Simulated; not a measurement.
A computed series for TiS2: pressure series

Start from TiS$_{2}$ in the CdI2 type structure (space group P-3m1, No. 164; layered, stacked along the Cartesian z axis).

```cif
data_S2Ti
_chemical_formula_sum 'Ti1 S2'
_space_group_name_H-M_alt 'P 1'
_space_group_IT_number 1
_cell_length_a 3.29803
_cell_length_b 3.29803
_cell_length_c 5.34013
_cell_angle_alpha 90.000
_cell_angle_beta 90.000
_cell_angle_gamma 120.000
loop_
_space_group_symop_operation_xyz
  'x, y, z'
loop_
_atom_site_label
_atom_site_type_symbol
_atom_site_fract_x
_atom_site_fract_y
_atom_site_fract_z
_atom_site_occupancy
Ti1 Ti 0.00000 0.00000 0.00000 1
S1 S 0.33333 0.66667 0.26875 1
S2 S 0.66667 0.33333 0.73125 1
```

Cell and atoms are relaxed at each pressure.

All numbers come from PBEsol-D3(BJ) (PAW; 420 eV plane waves; no spin-orbit coupling).

Candidates:
(a) pressure 2.1 GPa
(b) pressure 0.9 GPa
(c) pressure 30 GPa
(d) pressure −2 GPa
(e) pressure 9 GPa

Base values:

```
Quantity   Result
---------  ------
c/a ratio   1.619
```

**Question.** Order them by c/a ratio, highest first.

**Answer.** (d) pressure −2 GPa (1.641), (c) pressure 30 GPa (1.630), (b) pressure 0.9 GPa (1.614), (a) pressure 2.1 GPa (1.608), (e) pressure 9 GPa (1.601)

Load acts through the strain it causes; cell and atoms are relaxed under it. No phonon test of stability was made. Competing high-pressure phases were not computed. The final runs are not spin-polarised.
